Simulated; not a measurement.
Cell and atoms of liquid or glassy (it is in mid-quench) Si21Ge3O48: The frame is taken from the quench, at a set temperature of 2465 K (mean kinetic temperature of the ramp that ends there 2603 K), run with the CHGNet potential and a short-range wall. O atoms were pushed apart under 1.9 Å during the dynamics, to hinder bonds among them. The volume is set by the preparation, not predicted. It is a model cell: composition and starting density were chosen by hand, and all elements were melted together. Levels lie close to the Fermi energy in this frame, and no moments were tried. The stretch lasted under a few ps.

```
GeO16Si7
1.0
   10.12725     0.00000     0.00000
    0.00000    10.12725     0.00000
    0.00000     0.00000    10.12725
Si Ge O
21 3 48
Direct
  0.53153   0.65575   0.90203
  0.46813   0.81669   0.42704
  0.69461   0.68463   0.34932
  0.81362   0.22038   0.83609
  0.35443   0.50091   0.10045
  0.39699   0.38120   0.64194
  0.97492   0.94383   0.04664
  0.98912   0.19703   0.08069
  0.52090   0.86058   0.69487
  0.52907   0.13426   0.79987
  0.40576   0.05358   0.24853
  0.95867   0.43888   0.91481
  0.63651   0.20980   0.23254
  0.85984   0.07780   0.29323
  0.89585   0.82776   0.49803
  0.16451   0.54604   0.70698
  0.39615   0.33726   0.33326
  0.16214   0.69920   0.41080
  0.91812   0.96408   0.75474
  0.08149   0.64592   0.11736
  0.43516   0.92223   0.98478
  0.65803   0.50463   0.10139
  0.19222   0.86166   0.78142
  0.68159   0.41719   0.52422
  0.34877   0.86430   0.67148
  0.24085   0.61220   0.07704
  0.88782   0.94431   0.38933
  0.07206   0.95328   0.71225
  0.85953   0.69181   0.41906
  0.55773   0.07833   0.18141
  0.40820   0.23804   0.74499
  0.06598   0.78254   0.52488
  0.60275   0.00025   0.71985
  0.32513   0.17300   0.30968
  0.57046   0.77402   0.31148
  0.64381   0.30582   0.09150
  0.84381   0.16257   0.98159
  0.31964   0.48869   0.72828
  0.03473   0.31892   0.99670
  0.09878   0.06722   0.03865
  0.41397   0.58990   0.96820
  0.87149   0.83416   0.66492
  0.97971   0.55100   0.04777
  0.19092   0.68058   0.78590
  0.17950   0.56470   0.53678
  0.51140   0.70682   0.74433
  0.37200   0.93261   0.14293
  0.95513   0.20957   0.25424
  0.81774   0.38092   0.86127
  0.47454   0.08330   0.94329
  0.91084   0.12802   0.73743
  0.75060   0.61680   0.18976
  0.91975   0.90381   0.91330
  0.29285   0.41913   0.23816
  0.55952   0.40803   0.64457
  0.54893   0.81255   0.94346
  0.66816   0.20228   0.79730
  0.34246   0.72354   0.41631
  0.34238   0.38809   0.49014
  0.72858   0.14907   0.33862
  0.56611   0.30414   0.34018
  0.40725   0.36934   0.01587
  0.88977   0.97255   0.18083
  0.48807   0.55222   0.16344
  0.01809   0.78627   0.07025
  0.62148   0.55980   0.42321
  0.09782   0.61267   0.30337
  0.56102   0.81010   0.55818
  0.29312   0.89849   0.91202
  0.41394   0.97274   0.39187
  0.66898   0.59173   0.96185
  0.05069   0.45614   0.77465
```

The numbers are results of PBE, scalar-relativistic without spin-orbit coupling (plane waves to 420 eV, PAW), not measurements. Sampling: the zone centre alone; Fermi-Dirac width 0.1 eV; no spin polarisation. One k-point is coarse where levels lie close to the Fermi energy, as here: forces can move by some tenths of an eV/Å on a denser mesh.

Task: What static pressure (without the ions' kinetic part) does the frame have on this sampling and cutoff?

Result: 6.3 kbar

Task: Predict the force on each atom.

Result: 
```tsv
atom	Fx	Fy	Fz
Si1	2.04	2.17	-2.95
Si2	-1.90	2.90	-0.64
Si3	2.45	-5.12	-1.97
Si4	1.03	-0.52	0.84
Si5	-0.76	-1.63	-0.98
Si6	2.18	-1.66	1.58
Si7	3.41	-0.43	3.84
Si8	-0.47	-2.23	-0.11
Si9	-4.35	0.02	1.96
Si10	-2.54	0.20	-0.55
Si11	1.76	-3.71	0.61
Si12	3.19	1.20	1.04
Si13	-3.07	1.94	-4.63
Si14	2.83	-1.22	1.46
Si15	4.39	-1.45	1.15
Si16	3.10	1.19	-3.27
Si17	-2.83	-1.58	2.09
Si18	3.45	-1.44	7.56
Si19	1.24	-0.75	1.42
Si20	2.81	0.37	1.93
Si21	-1.69	2.14	1.61
Ge22	-2.96	-2.38	3.05
Ge23	4.81	-3.20	-2.19
Ge24	1.27	0.55	-0.92
O25	0.12	1.76	0.32
O26	-5.25	1.21	1.68
O27	-0.56	1.68	3.07
O28	1.12	1.19	0.21
O29	-4.30	1.17	-0.38
O30	-0.62	1.39	1.14
O31	0.79	-0.62	-1.40
O32	-0.34	0.85	-3.24
O33	-2.20	-0.95	0.50
O34	0.68	3.80	-0.57
O35	1.47	1.25	-0.75
O36	1.66	1.50	2.22
O37	1.99	-0.83	3.00
O38	-1.40	-1.05	0.14
O39	0.79	1.35	-0.33
O40	-3.92	0.04	1.37
O41	-1.16	-0.88	-2.67
O42	-2.21	1.60	-1.44
O43	-2.04	-3.06	-3.39
O44	-1.69	2.54	0.93
O45	-1.75	0.85	1.33
O46	1.55	-2.86	2.82
O47	0.29	0.36	-1.45
O48	0.30	-1.00	-2.85
O49	1.48	1.24	-0.25
O50	0.18	-2.24	-0.63
O51	-1.63	-0.23	0.19
O52	0.41	1.09	3.44
O53	-3.12	0.96	-6.65
O54	1.44	-0.15	-0.12
O55	-1.37	0.39	0.16
O56	-0.79	2.94	2.30
O57	-0.64	1.44	-0.26
O58	-4.33	-0.87	-0.67
O59	1.66	-2.07	-2.06
O60	2.69	-1.48	1.91
O61	-4.04	2.05	0.75
O62	-1.23	-0.19	-0.03
O63	-0.61	0.01	-3.94
O64	4.37	0.12	3.24
O65	2.06	0.24	1.97
O66	0.65	0.16	0.61
O67	-1.52	0.67	-5.52
O68	1.97	0.06	-5.63
O69	-0.39	0.13	1.29
O70	1.33	-1.71	0.25
O71	0.17	0.62	-4.06
O72	-1.43	0.17	1.50
```
(forces in eV/Å)
